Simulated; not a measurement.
AlP (F-43m), r2SCAN with spin-orbit coupling, rigid bands: Condition of this run: hydrostatic pressure 5 GPa (the target of the relaxation). band gap 1.81 eV, N_c = 1.64e19 cm⁻³ and N_v = 5.81e19 cm⁻³ at 300 K, conductivity masses of 0.328 mₑ (electrons) and 0.676 mₑ (holes). Take k_BT = 0.02585 eV.

Q: Find the intrinsic carrier density and the intrinsic Fermi level.

A: n_i = √(N_c N_v) exp(−E_g/2k_BT) = 3.09e19 × exp(−35.01) = 1.9e4 cm⁻³. The level lies (k_BT/2) ln(N_v/N_c) = 16 meV from mid-gap (positive towards the conduction band). Each 0.1 eV added to the gap lowers n_i by a factor of 6.9.

Q: What built-in voltage has an abrupt junction with N_A = 1e16 and N_D = 1e17 cm⁻³, all dopants ionised?

A: V_bi = E_g/e − (k_BT/e) ln(N_c N_v/(N_A N_D)) = 1.81 − 0.02585 × 13.77 = 1.45 V. It follows the computed gap one for one.

Q: A film of it is 3 nm thick. Estimate the confinement energies in an infinite well.

A: ħ²π²/(2m t²) = 0.376 eV·nm²/(m/mₑ × t²) gives 127 meV for electrons and 61.8 meV for holes, so the gap would widen to about 2.00 eV. Finite barriers and nonparabolic bands lower this, and with several valleys or bands the heaviest mass along the normal sets the lowest level, not this average.

Rigid, parabolic bands with the computed gap; masses take one relaxation time for all states.
